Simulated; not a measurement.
**By hand: formation energy of the neutral V_O in TiO2 (rutile, P4₂/mnm)**

This concerns the formation energy of the neutral V_O in TiO2 (rutile, P4₂/mnm). Reaction: 4 TiO2 (rutile) → cell A + 1/2 O2 (gas).

A: a supercell of 12 sites of TiO2 (rutile, P4₂/mnm) with one empty O site amid 3 Ti; partly filled levels (a metallic host or states in the gap) with PBE; spin state with PBE: parallel moments, net moment 2.0 μB a cell.

Method: PAW, neutral cells at 0 K with nuclei at rest, on structures from PBE. The program runs with its PAW set soft_1. Other levels take these structures. The lattices are those relaxed with PBE, so at other levels the solids can be strained, which adds to the spread. A dispersion term (D3(BJ), or D4 for r2SCAN) was computed beside these levels and is taken off wherever the name lacks it. Space groups of crystals are read within 0.01 Å. No search over spin orders was made beyond those shown. The cell is small for its defects, so this is an ordered compound on the host's lattice rather than an isolated defect. The value holds for the reservoirs listed; other chemical potentials shift it. Cell A has symmetry Amm2 within 0.02 Å and got no random move, so less symmetric positions, which may lie lower, weren't tried.

Total energies of the cells in eV, at zero smearing width. They compare only within one column; the weights balance every element.

```tsv
cell	atoms	weight	r2SCAN	PBE+D3(BJ)
A: TiO2:V_O	11	+1	-14013.53889	-13987.25757
TiO2 (rutile)	12	−1	-14585.10133	-14557.55272
O2 (gas)	2	+1/2	-1131.97288	-1129.95795
```

r2SCAN: (-14013.53889) − (-14585.10133) + 1/2 × (-1131.97288) = 5.576 eV.

PBE+D3(BJ): (-13987.25757) − (-14557.55272) + 1/2 × (-1129.95795) = 5.316 eV.

What follows from the r2SCAN value: The value above is the O-rich limit, with O2 (gas) as reservoir. The host forms with -3.31 eV/atom at this level, so before it gives way to its other element Δμ(O) can go down to -3.31 × 3/2 = -4.96 eV (other compounds may narrow the range). The defect releases 1 O, so the O-poor limit is 5.58 + 1 × (-4.96) = 0.62 eV.
